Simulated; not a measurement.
The parent structure is ZnS in the zinc blende structure (space group F-43m, No. 216; a = 5.443 Å). Axes: x, y, z lie along the cube axes.

The values are results of PBE/PAW, no SOC, not measurements.

Strains are applied to the cell and any free atomic positions relax.

One change was made to it. Results:

```json
[
 {"quantity": "gap character", "base": "direct at Γ", "after": "direct at Γ"},
 {"quantity": "energy relative to the base (free energy F)", "base": "0 meV/atom", "after": "+2.4 meV/atom"},
 {"quantity": "valence-band top at Γ (three highest levels, from the VBM)", "base": "0.00, 0.00, 0.00 eV", "after": "0.00, -0.08, -0.14 eV"}
]
```

Question: What was done to the base?
(A) tensor shear ε_xy = +2.00 %
(B) tensor shear ε_xy = +0.86 %
(C) tensor shear ε_xy = +0.29 %
(D) tensor shear ε_xy = +1.43 %

Answer: D, tensor shear ε_xy = +1.43 %. For comparison, the energy relative to the base in the other runs: tensor shear ε_xy = +0.29 % gives +0.1 meV/atom; tensor shear ε_xy = +2.00 % gives +4.6 meV/atom; tensor shear ε_xy = +0.86 % gives +0.9 meV/atom.

Gaps are read on the SCF mesh and a high-symmetry path. No phonon test of stability was made. Labels are those of the standard path for the cell's own space group.
